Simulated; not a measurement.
Take BeSe in the zinc blende structure (space group F-43m, No. 216) as the base.

```xyz
2
Lattice="0.0000 2.5809 2.5809 2.5809 0.0000 2.5809 2.5809 2.5809 0.0000" Properties=species:S:1:pos:R:3 pbc="T T T"
Se     3.8714     3.8714     3.8714
Be     0.0000     0.0000     0.0000
```

Cartesian axes are those of the cell as printed.

Method: r2SCAN (PAW, without spin-orbit coupling).

For the base:

```
Quantity                            Result
---------------------  -------------------
Smallest direct gap                5.04 eV
Valence-band top at Γ  0.00, 0.00, 0.00 eV
```

It is then changed as follows: tensor shear ε_yz = −0.77 % (engineering shear γ = -0.0154); the atoms relax in the strained cell.

**Question.** What happens to the smallest direct gap and valence-band top at Γ?

**Answer.** The smallest direct gap drops by 0.09 eV, from 5.04 eV to 4.95 eV; the valence-band top at Γ (three highest levels, from the VBM) goes from 0.00, 0.00, 0.00 eV to 0.00, -0.06, -0.12 eV.

Stability against distortions was not tested.
